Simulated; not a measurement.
The reference is Mg2Sn (space group Fm-3m, No. 225; relaxed with 0.1 eV smearing).

```yaml
crystal:
  lattice:
    - [0.00000, 3.37356, 3.37356]
    - [3.37356, 0.00000, 3.37356]
    - [3.37356, 3.37356, 0.00000]
  atoms:
    - { symbol: Mg, position: [0.25000, 0.25000, 0.25000] }
    - { symbol: Mg, position: [0.75000, 0.75000, 0.75000] }
    - { symbol: Sn, position: [0.00000, 0.00000, 0.00000] }
```

Cartesian axes are those of the cell as printed.

Calculations: PBEsol (plane waves to 420 eV, PAW, no SOC).

Strains are applied to the cell and any free atomic positions relax.

One change was made to it. Results:

The pressure (mean of the normal stresses, compression positive) goes from zero to -0.4 GPa; the shortest interatomic distance rises by 0.0098 Å to 2.931 Å; the energy goes up by 0.6 meV/atom.

### Question
Which of these changes matches the shifts?
(A) uniaxial strain ε_zz = +1.00 %
(B) uniaxial strain ε_zz = +2.00 %
(C) uniaxial strain ε_zz = −1.50 %

### Answer
A, uniaxial strain ε_zz = +1.00 %. For comparison, the shortest interatomic distance in the other runs: uniaxial strain ε_zz = −1.50 % gives 2.907 Å; uniaxial strain ε_zz = +2.00 % gives 2.941 Å.

Whether these cells are dynamically stable was not tested.

The program is a quantum-chemistry and plane-wave code.
